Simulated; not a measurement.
Output of an unnamed-code run (abridged):

```
WARN dft: RAYON_NUM_THREADS=1 ignored (pool sized by the plan → 1); use --threads N
Pseudopotentials: kind: paw
Pseudopotential: Ti, paw, valence charge 12
Pseudopotential: Pt, paw, valence charge 18
Crystal: 4 atoms, lattice volume = 61.144 Å³
Basis set: ecut = 420 eV, 1213 PW (Γ), exchange–correlation on 54×54×54 points (8 copies of the dense FFT grid, shifted against one another)
Bands: 40, of which v1, the nominal top of the filled ones, is band 33 counted from 1 (32 counted from 0)
Symmetry: 8 space group operations
Space group: P4mm (ITA 99), of the structure as read, at distance tolerance 3.9e-5 Å
k-points: 40 of 343 (time reversal used)
Initial density: superposition of atomic densities (neutral atoms: chi_scale 0, normalization atom), corrected by the library's trained network
Initial wavefunctions: pseudopotential atomic-orbital guess
Eigensolver: davidson
Functional: x = pbe(κ = 0.804, μ = 0.2195149727645171), c = pbe(β = 0.06672455060314922)
SCF iter   1: F=—  HF=-40072.141286 eV  |F-HF|=—  |Δ(HF+E_count)|=         —  Δρ=1.38e-2  dr2=1.67e-1  ethr=1.77e-3  ⟨swp⟩=5.0  Hψ=5034  notcnv=0
all-band conjugate gradients solve this SCF's bands
preconditioner: auto → Resta (q_TF=auto, 2.763 Å⁻¹)
SCF iter   2: F=—  HF=-40072.134010 eV  |F-HF|=—  |Δ(HF+E_count)|=   7.28e-3  Δρ=7.09e-3  dr2=4.68e-2  ethr=2.53e-4  ⟨swp⟩=1.8  Hψ=1980  notcnv=0  defer=4
SCF iter   3: F=—  HF=-40072.130624 eV  |F-HF|=—  |Δ(HF+E_count)|=   3.39e-3  Δρ=6.74e-4  dr2=1.41e-4  ethr=7.09e-5  ⟨swp⟩=1.2  Hψ=1555  notcnv=0  defer=4
SCF iter   4: F=—  HF=-40072.130662 eV  |F-HF|=—  |Δ(HF+E_count)|=   3.81e-5  Δρ=1.63e-4  dr2=2.29e-5  ethr=2.13e-7  ⟨swp⟩=2.0  Hψ=2311  notcnv=0  defer=4
SCF iter   5: F=—  HF=-40072.130699 eV  |F-HF|=—  |Δ(HF+E_count)|=   3.76e-5  Δρ=3.15e-5  dr2=4.63e-7  ethr=3.47e-8  ⟨swp⟩=1.5  Hψ=1566  notcnv=0  defer=4
SCF iter   6: F=-40072.130699 eV  HF=-40072.130699 eV  |F-HF|=2.13e-8  |Δ(HF+E_count)|=   2.10e-8  Δρ=7.12e-6  dr2=3.55e-8  ethr=1.52e-10  ⟨swp⟩=7.3  Hψ=6042  notcnv=0
SCF 1 converged in 6 iterations: F = -40072.130699 eV  dr2 = 3.55e-8
SCF converged after 6 iterations
Free energy (F): -40072.130699 eV
Harris-Foulkes:  -40072.130699 eV  (|F-HF|=2.13e-8)
Internal energy: -40072.123473 eV  (E = F + TS)
E sigma→0 (E₀):  -40072.127086 eV
Entropy (-TS):   -0.007227 eV (-1.807 meV/atom)
Fermi energy:    21.711009 eV
--- Per-component energies (eV) ---
  E_band       = -578.748868
  E_kinetic    = 2186.400003
  E_local      = -5365.434941  (includes V_loc(G=0)·N_el)
  E_nonlocal   = 602.552475
  E_hartree    = 2033.313162
  E_xc         = -885.783405
  E_vxc        = -1034.446009  (∫ρ·V_xc dr)
  E_paw        = -29407.900926  (= ΣΔE_a)
  E_vpaw       = -1034.446665  (= ΣTr[D̂ρ^β])
  E_aug_tail   = 0.000728  (compensation charges beyond the density's cutoff)
  E_ewald      = -9235.270570
  E_smearing   = -0.007227  (= −TS)
  E_closure    = -0.000000  (closes the sum)
  Σ components = -40072.130699   (vs F -40072.130699, Δ=0.00e0)
--- Forces (eV/Å), atoms counted from 1 ---
  atom   1  Ti    -0.00000000     0.00000000    -0.20013750
  atom   2  Pt    -0.00000000     0.00000000     0.07786890
  atom   3  Pt     0.00000000     0.00000000     0.07786890
  atom   4  Pt     0.00000000     0.00000000     0.04441980
  max |Σ_I F_I| component: 2.01e-5 eV/Å
--- Stress (GPa, compression-positive) ---
        1.612394       0.000000       0.000000
        0.000000       1.612394       0.000000
        0.000000       0.000000       1.648305
  P = ⅓ Tr σ = 1.6244 GPa (16.244 kbar)
  The stress holds the Pulay correction. Without it, at fixed plane waves, as pw.x and ABINIT print it: P = 1.5598 GPa
--- Band table (eV; the first three rows and the last of 40) ---
  k-point 0: bands = ["-77.2571", "-77.2273", "-77.2243", "-36.4922", "-31.6184", "-31.6184", "-31.6177", "-31.4512", "-31.4498", "-31.4498", "-31.3093", "-31.3093", "-31.3077", "-12.7097", "-12.7093", "-12.7093", "11.7662", "14.5757", "14.9224", [...]
  k-point 1: bands = ["-77.2558", "-77.2273", "-77.2256", "-36.4925", "-31.6101", "-31.6101", "-31.6034", "-31.4519", "-31.4519", "-31.4518", "-31.3227", "-31.3157", "-31.3157", "-12.7146", "-12.7102", "-12.7102", "12.0284", "14.7378", "15.0115", [...]
  k-point 2: bands = ["-77.2524", "-77.2290", "-77.2273", "-36.4932", "-31.5886", "-31.5886", "-31.5636", "-31.4588", "-31.4588", "-31.4531", "-31.3642", "-31.3306", "-31.3306", "-12.7256", "-12.7121", "-12.7121", "12.7652", "15.1052", "15.2395", [...]
  k-point 39: bands = ["-77.2382", "-77.2371", "-77.2332", "-36.4908", "-31.6777", "-31.6006", "-31.5976", "-31.5974", "-31.3550", "-31.3524", "-31.3502", "-31.3121", "-31.3096", "-12.7214", "-12.7198", "-12.7196", "14.4978", "14.6750", "14.6758", [...]
```

The structure:

```xyz
4
Lattice="3.9396 0.0000 0.0000 0.0000 3.9396 0.0000 0.0000 0.0000 3.9396" Properties=species:S:1:pos:R:3 pbc="T T T"
Ti     0.0000     0.0000     0.0500
Pt     0.0000     1.9698     1.9698
Pt     1.9698     0.0000     1.9698
Pt     1.9698     1.9698     0.0000
```

Reconstruct the input of this run.

Other spellings and defaults could give the same log, and not every line can be read from it. The input that was run (DFT, PBE, plane waves, default PAW files):

Unnamed-code input:
```yaml
# Pt3Ti
crystal:
  lattice:
    - [3.93960000, 0.00000000, 0.00000000]
    - [0.00000000, 3.93960000, 0.00000000]
    - [0.00000000, 0.00000000, 3.93960000]
  atoms:
    - { symbol: Ti, position_ang: [0.00000000, 0.00000000, 0.05000140] }
    - { symbol: Pt, position_ang: [0.00000000, 1.96980000, 1.96980000] }
    - { symbol: Pt, position_ang: [1.96980000, 0.00000000, 1.96980000] }
    - { symbol: Pt, position_ang: [1.96980000, 1.96980000, 0.00000000] }
basis:
  ecutwfc: 420.0
kpoints:
  mp_grid:
    grid: [7, 7, 7]
hamiltonian:
  xc: pbe
  pseudopotentials:
    kind: paw
scf:
  occupations:
    method: gaussian
    width: 0.1
output:
  forces: true
  eigenvalues: true
  stress: true
```

The starting cell has typed, rounded lattice constants, without a prior relaxation at this level. Its lattice was rescaled by up to half a per cent. One atom was moved a little off its site on purpose. Spin-orbit coupling is off. Spin polarisation is off. The unnamed code's pressure includes its estimate of the finite-basis (Pulay) stress.

The unnamed code is a first-principles code.
